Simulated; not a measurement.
Start from GaSb in the zinc blende structure (space group F-43m, No. 216; a = 6.111 Å).

Computed with DFT with PBEsol, PAW potentials and a 420 eV plane-wave cutoff, without spin-orbit coupling.

It is then changed as follows: every lattice vector is shortened by 0.50 %, atoms relaxed at fixed cell.

Problem. What is the valley order of the compressed crystal?

Solution. The valley order (the lowest conduction-band minima on the path, energy above the VBM, named in the base's zone) amounts to Γ 0.11 eV; L along ⟨111⟩ 0.39 eV; a point along ⟨100⟩, about 0.9 Å⁻¹ from Γ 0.78 eV.

Spin-orbit coupling, missing from the scalar runs, can matter with Sb. The levels and masses belong to the bands next to the band gap. The cells carry an imposed strain or load. Stability against distortions was not tested. All final runs are without spin polarisation.
